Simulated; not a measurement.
Consider AlN in the rock salt structure (space group Fm-3m, No. 225; a model cell, its experimental status unchecked).

```yaml
crystal:
  lattice:
    - [0.00000, 2.02262, 2.02262]
    - [2.02262, 0.00000, 2.02262]
    - [2.02262, 2.02262, 0.00000]
  atoms:
    - { symbol: Al, position: [0.50000, 0.50000, 0.50000] }
    - { symbol: N, position: [0.00000, 0.00000, 0.00000] }
```

Levels (PAW): PBEsol (420 eV, no SOC); r2SCAN (500 eV, without spin-orbit coupling).

The geometry is relaxed with PBEsol.

- PBEsol hole mass: 0.33, 0.91, 0.91 mₑ (at Γ)
- PBEsol smallest direct gap: 5.63 eV
- PBEsol lowest conduction level above the VBM at special points: X 4.55 eV; Γ 5.63 eV; U 5.76 eV; K 5.76 eV

Q: How does going to r2SCAN change the hole mass, smallest direct gap and lowest conduction level above the VBM at special points?

A: The hole mass (degenerate bands, along [100]) becomes 0.33, 0.90, 0.90 mₑ (at Γ) (PBEsol: 0.33, 0.91, 0.91 mₑ (at Γ)); the smallest direct gap goes up by 0.82 eV to 6.45 eV; the lowest conduction level above the VBM at special points goes from X 4.55 eV; Γ 5.63 eV; U 5.76 eV; K 5.76 eV to X 5.47 eV; Γ 6.45 eV; U 6.70 eV; K 6.70 eV.

Single points use the geometry relaxed with PBEsol. Masses are band curvatures over ±0.01 Å⁻¹ around the edge. No phonon test of stability was made. The base started in Pnma and relaxed to Fm-3m at this level. This is not the structure that AlN has at room temperature and ambient pressure.
